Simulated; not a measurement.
# Response to strain in PbF2

The reference is PbF2 in the fluorite structure (space group Fm-3m, No. 225).

```yaml
crystal:
  lattice:
    - [0.00000, 3.00037, 3.00037]
    - [3.00037, 0.00000, 3.00037]
    - [3.00037, 3.00037, 0.00000]
  atoms:
    - { symbol: Pb, position: [0.00000, 0.00000, 0.00000] }
    - { symbol: F, position: [0.25000, 0.25000, 0.25000] }
    - { symbol: F, position: [0.75000, 0.75000, 0.75000] }
```

Strains are applied to the cell and any free atomic positions relax.

Level of theory: PBE, no spin-orbit coupling.

Candidates:
(a) isotropic strain −2.00 %
(b) isotropic strain −0.50 %
(c) isotropic strain +1.50 %

Notes on the quantities. energy relative to the base: free energy F.

**Question.** Order them by energy relative to the base, lowest first.

**Answer.** (b) isotropic strain −0.50 % (+0.9 meV/atom), (c) isotropic strain +1.50 % (+7.1 meV/atom), (a) isotropic strain −2.00 % (+15 meV/atom)

No phonon test of stability was made.
